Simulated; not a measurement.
The structure below was relaxed with PBE-D3(BJ), no SOC.

```xyz
6
Lattice="3.3642 0.0000 0.0000 -1.6821 2.9135 0.0000 0.0000 0.0000 11.8814" Properties=species:S:1:pos:R:3 pbc="T T T"
S      0.0000     0.0000     1.6205
Ti     1.6821     0.9712     3.0447
S      0.0000     1.9423     4.4750
S      1.6821     0.9712     7.4064
Ti     0.0000     1.9423     8.8366
S      0.0000     0.0000    10.2609
```

Find the space group and the Wyckoff positions.

Space group P-3m1 (No. 164); a = 3.364 Å, b = 3.364 Å, c = 11.881 Å, α = 90.00°, β = 90.00°, γ = 120.00°

```tsv
atom	site	symmetry	x	y	z
S	2c	3m.	0.0000	0.0000	0.1364
Ti	2d	3m.	0.6667	0.3333	0.2563
S	2d	3m.	0.3333	0.6667	0.3766
```

Describe the coordination.

The crystal has 6 atoms in its conventional cell. Conventional cell: a = b = 3.3642 Å, c = 11.8814 Å, α = β = 90.00°, γ = 120.00°. S1 is surrounded by 3 Ti at 2.409 Å (trigonal pyramidal). Ti is coordinated by 6 S at 2.409–2.412 Å (octahedral). S2 is coordinated by 3 Ti at 2.412 Å (trigonal pyramidal). (Neighbours: up to the widest gap in distance over summed covalent radii, below 1.35, at either atom; cation-cation and far metal-metal contacts left out.)

Whether these cells are dynamically stable was not tested. All final runs are without spin polarisation. The cell was made from TiS2 in the CdI2 type structure (space group P-3m1, No. 164; layered, stacked along the Cartesian z axis) by this change: the layers are restacked (two layers a cell, second shifted by a/√3 one way, start P-3m1; a/√3 is a third of the long diagonal of a hexagonal layer's cell, and shifts in brackets are in units of the in-plane vectors) and relaxed.
